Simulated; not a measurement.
The reference is HgS in the zinc blende structure (space group F-43m, No. 216; a = 5.992 Å). Axes: x, y, z lie along the cube axes.

Computed with PBE, spin-orbit coupling left out.

Strains are applied to the cell and any free atomic positions relax; under biaxial strain the out-of-plane vector relaxes too.

One change was made to it. Results:

```json
[
 {"quantity": "energy relative to the base (free energy F)", "base": "0 meV/atom", "after": "+0.7 meV/atom"},
 {"quantity": "pressure (mean of the normal stresses, compression positive)", "base": "0.0 GPa", "after": "-0.2 GPa"},
 {"quantity": "shortest interatomic distance", "base": "2.595 Å", "after": "2.598 Å"}
]
```

Q: What was done to the base?
A) uniaxial strain ε_yy = +1.66 %
B) uniaxial strain ε_xx = −1.40 %
C) isotropic strain +4.97 %
D) biaxial strain −2.12 %, plane normal [111], relaxed out of plane
E) strain tensor (xx, yy, zz, yz, xz, xy) = (+0.62, −0.21, +0.07, +0.47, −0.31, −0.64) %

A: E, strain tensor (xx, yy, zz, yz, xz, xy) = (+0.62, −0.21, +0.07, +0.47, −0.31, −0.64) %. For comparison, the shortest interatomic distance in the other runs: uniaxial strain ε_xx = −1.40 % gives 2.582 Å; biaxial strain −2.12 %, plane normal [111], relaxed out of plane gives 2.567 Å; uniaxial strain ε_yy = +1.66 % gives 2.609 Å; isotropic strain +4.97 % gives 2.723 Å.

A case with no gap was solved on a k-mesh chosen for an insulator, which is coarse for it. Stability against distortions was not tested. All final runs are without spin polarisation.
